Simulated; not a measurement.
## Response to strain in Ca3BiN

Start from Ca$_{3}$BiN in the anti-perovskite structure (space group Pm-3m, No. 221; a = 4.844 Å). Axes: x, y, z lie along the cube axes.

Strains are applied to the cell and any free atomic positions relax; under biaxial strain the out-of-plane vector relaxes too.

Level of theory: PBEsol (PAW, no spin-orbit coupling).

Notes on the quantities. in-plane stress: mean in-plane stress (compression positive).

```json
[
 {"variant": "biaxial strain −1.40 %, plane normal [001], relaxed out of plane", "out-of-plane strain": "+0.60 %", "in-plane stress": "+2.1 GPa"},
 {"variant": "biaxial strain +1.09 %, plane normal [001], relaxed out of plane", "out-of-plane strain": "-0.43 %", "in-plane stress": "-1.4 GPa"},
 {"variant": "biaxial strain −0.36 %, plane normal [110], relaxed out of plane", "out-of-plane strain": "+0.15 %", "in-plane stress": "+0.5 GPa"}
]
```

No phonon test of stability was made.
